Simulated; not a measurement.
## What tensor shear ε_xy = +1.71 % does to C

Take C in the diamond structure (space group Fd-3m, No. 227; a = 3.5716 Å) as the base. Axes: x, y, z lie along the cube axes.

The change: tensor shear ε_xy = +1.71 % (engineering shear γ = 0.0342), atoms relaxed at fixed cell.

Computed with plane-wave PAW DFT at the PBE level (unnamed code 420 eV), without spin-orbit coupling. Settings: 16×16×16 k-points, 0.05 eV Fermi–Dirac smearing.

The volume per atom stays 5.69 Å³ and the space group goes from Fd-3m (No. 227) to Imma (No. 74). The energy grows by 12 meV/atom and the pressure (mean of the normal stresses, compression positive) goes from zero to 5.6 kbar. The band gap falls by 0.18 eV, from 4.13 eV to 3.95 eV and the gap character amounts to indirect, Γ → Γ–X (75 % along). The smallest direct gap shrinks by 0.53 eV to 5.05 eV and the valence-band top at Γ (three highest levels, from the VBM) goes from 0.00, 0.00, 0.00 eV to 0.00, -0.07, -0.09 eV. The valley order (the lowest conduction-band minima on the path, energy above the VBM, named in the base's zone) becomes a point along [001], about 1.3 Å⁻¹ from Γ 3.95 eV; a point along [100], about 1.2 Å⁻¹ from Γ 4.08 eV; Γ 5.05 eV (base: a point along ⟨100⟩, about 1.2 Å⁻¹ from Γ 4.13 eV) and the stress (xx, yy, zz, yz, xz, xy; compression positive) amounts to (0.79, 0.79, 0.09, 0.00, 0.00, -19.09) GPa.

Final structure:

```
CELL_PARAMETERS angstrom
      0.03054     1.78579     1.78579
      1.78579     0.03054     1.78579
      1.81633     1.81633     0.00000
ATOMIC_POSITIONS crystal
  C  0.00035 0.00035 0.99965
  C  0.24965 0.24965 0.25035
```

The cells carry an imposed strain or load. Whether these cells are dynamically stable was not tested. Labels are those of the standard path for the cell's own space group.
